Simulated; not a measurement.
Input:

End structure of N on the 1x1 (0001) surface of hcp Ru, one in a 3x3 cell, started at the site 'hollow Ru-Ru-Ru over Ru at depth 2.1 Å':

```yaml
crystal:
  lattice:
    - [8.16420, 0.00000, 0.00000]
    - [-4.08210, 7.07041, 0.00000]
    - [0.00000, 0.00000, 25.50000]
  atoms:
    - { symbol: Ru, position: [0.22222, 0.11111, 0.37633] }
    - { symbol: Ru, position: [0.22222, 0.44444, 0.37633] }
    - { symbol: Ru, position: [0.22222, 0.77778, 0.37633] }
    - { symbol: Ru, position: [0.55556, 0.11111, 0.37633] }
    - { symbol: Ru, position: [0.55556, 0.44444, 0.37633] }
    - { symbol: Ru, position: [0.55556, 0.77778, 0.37633] }
    - { symbol: Ru, position: [0.88889, 0.11111, 0.37633] }
    - { symbol: Ru, position: [0.88889, 0.44444, 0.37633] }
    - { symbol: Ru, position: [0.88889, 0.77778, 0.37633] }
    - { symbol: Ru, position: [0.11111, 0.22222, 0.45766] }
    - { symbol: Ru, position: [0.11111, 0.55556, 0.45766] }
    - { symbol: Ru, position: [0.11111, 0.88889, 0.45766] }
    - { symbol: Ru, position: [0.44444, 0.22222, 0.45766] }
    - { symbol: Ru, position: [0.44444, 0.55556, 0.45766] }
    - { symbol: Ru, position: [0.44444, 0.88889, 0.45766] }
    - { symbol: Ru, position: [0.77778, 0.22222, 0.45766] }
    - { symbol: Ru, position: [0.77778, 0.55556, 0.45766] }
    - { symbol: Ru, position: [0.77778, 0.88889, 0.45766] }
    - { symbol: Ru, position: [0.22222, 0.11111, 0.54056] }
    - { symbol: Ru, position: [0.22164, 0.44338, 0.54280] }
    - { symbol: Ru, position: [0.22164, 0.77827, 0.54280] }
    - { symbol: Ru, position: [0.55507, 0.11169, 0.54280] }
    - { symbol: Ru, position: [0.55507, 0.44338, 0.54280] }
    - { symbol: Ru, position: [0.55556, 0.77778, 0.54228] }
    - { symbol: Ru, position: [0.88995, 0.11169, 0.54280] }
    - { symbol: Ru, position: [0.88889, 0.44444, 0.54188] }
    - { symbol: Ru, position: [0.88995, 0.77827, 0.54280] }
    - { symbol: Ru, position: [0.10577, 0.22756, 0.62641] }
    - { symbol: Ru, position: [0.11178, 0.55589, 0.62381] }
    - { symbol: Ru, position: [0.10577, 0.87821, 0.62641] }
    - { symbol: Ru, position: [0.45512, 0.22756, 0.62641] }
    - { symbol: Ru, position: [0.44882, 0.56430, 0.62318] }
    - { symbol: Ru, position: [0.44882, 0.88452, 0.62318] }
    - { symbol: Ru, position: [0.77744, 0.22155, 0.62381] }
    - { symbol: Ru, position: [0.77744, 0.55589, 0.62381] }
    - { symbol: Ru, position: [0.76903, 0.88452, 0.62318] }
    - { symbol: N, position: [0.22222, 0.11111, 0.66465] }
```

Model: 37-atom slab, 6.3 Å thick at the start under the adsorbate (thin: gaps and levels are the slab's own), 4x4x1 mesh, Fermi-Dirac 0.1 eV, dipole correction, 18 atoms held, the rest relaxed; symmetry of the start imposed; no spin, no spin-orbit, no U, no dispersion correction. At the end it is bonded to 3 Ru. In PBE it is, or lies within 0.03 eV of, the lowest of the starts that converged.

A negative adsorption energy means that the adsorbate is more stable on the surface than in its reference.

What adsorption energy against ½ N2(g) does the program with PBE give?

-1.12 eV

Give the work function of the top face at the level PBE.

5.12 eV

What change of the work function does PBE give?

0.12 eV

What is the computed change of the step from the bottom to the top vacuum level, against the clean slab (PBE)?

0.14 eV
